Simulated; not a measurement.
Defect calculation: Al on the Si site + 1 H in silicon

Method: PBE, PAW (plane waves to 420 eV). The supercell holds 64 host sites (2×2×2 repeats of the unit cell), with a 2×2×2 shifted k-point sampling for the final energies. Sites at the start: the Si site; H antibonding at the neighbour. On relaxation H moved to between two silicon atoms, one of them a neighbour of Al (neutral cell: 1.61 and 1.62 Å from H). Charged cells carry a point-charge image correction with potential alignment at far atoms. Dielectric constants: PBE linear response of the host. Host gap at this level: 0.61 eV. A cell of this size leaves errors of a few tenths of an eV. Levels are measured in PBE's own, too narrow, gap. Spin–orbit coupling is left out. Each state is the lowest found from its start.

Formation energies E_f are given with the Fermi level at the valence-band maximum. Chemical conditions: host crystal and elements as references (Δμ(Si) = 0.00 eV, Δμ(H) = 0.00 eV, Δμ(Al) = 0.00 eV; H taken from its element, since no compound that bounds it was computed at this level; Al taken from its element, since no compound that bounds it was computed at this level; only phases computed here count, gases as isolated molecules at 0 K). Reference phases: Al: fcc Al, H: H2 molecule in a box, Si: silicon.

| charge | moment (μB) | point group | largest move off a lattice site (Å) | image correction with alignment (eV) | E_f, host crystal and elements as references (eV) |
|---|---|---|---|---|---|
| +1† | quenched | – | 0.30 | 0.07 | – |
| 0 | not spin-polarised | Cs | 0.30 | 0.00 | 1.75 |
| −1† | fractional | – | 0.43 | 0.12 | – |

† Not settled in this cell, so no level is given: charge +1: a level filled in part, carriers not clearly localised, level within 0.1 eV of a band edge or past it; charge −1: fractional moment, carriers not clearly localised, level within 0.1 eV of a band edge or past it.

Point groups are those of the whole cell at tolerances of 0.03 and 0.1 Å ("near" where only the looser one holds); none is given for unsettled states.

Starting moments that weren't kept: charge +1 began with 1 μB and ended with 0.0.

Not the lowest form: the same atoms on another site or from another start ended lower, by 0.54 eV at charge 0, with H between Al and a silicon atom. The formation energy above is that of this configuration alone.

Flagged in the runs: a doubtful potential alignment.
